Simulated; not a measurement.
Base system: CsPbCl₃ in the cubic perovskite structure (space group Pm-3m, No. 221; a = 5.736 Å). Axes: x, y, z lie along the cube axes.

Computed with Kohn–Sham DFT with the PBE functional, run with PAW and 420 eV plane waves, no spin-orbit coupling.

Base values:

- Band gap = 2.21 eV

It is then changed as follows: uniaxial strain ε_zz = +3.00 %, all other strain components held at zero; the atoms relax in the strained cell.

Question: Estimate the effect on the band gap, energy relative to the base, stress and electron mass.

Answer: The band gap falls by 0.03 eV, from 2.21 eV to 2.18 eV; the energy increases by 4.6 meV/atom; the stress (xx, yy, zz, yz, xz, xy; compression positive) is (-0.23, -0.23, -1.23, 0.00, 0.00, 0.00) GPa; the electron mass amounts to 0.13 mₑ along z, 0.95 mₑ across (at R).

With Pb present, leaving out spin-orbit coupling can change the band edges. Effective masses come from finite differences of ±0.01 Å⁻¹. Whether these cells are dynamically stable was not tested. Many cubic perovskites are stable only at high temperature; tilts and polar distortions were not tested. This is not the structure that CsPbCl3 has at room temperature and ambient pressure.
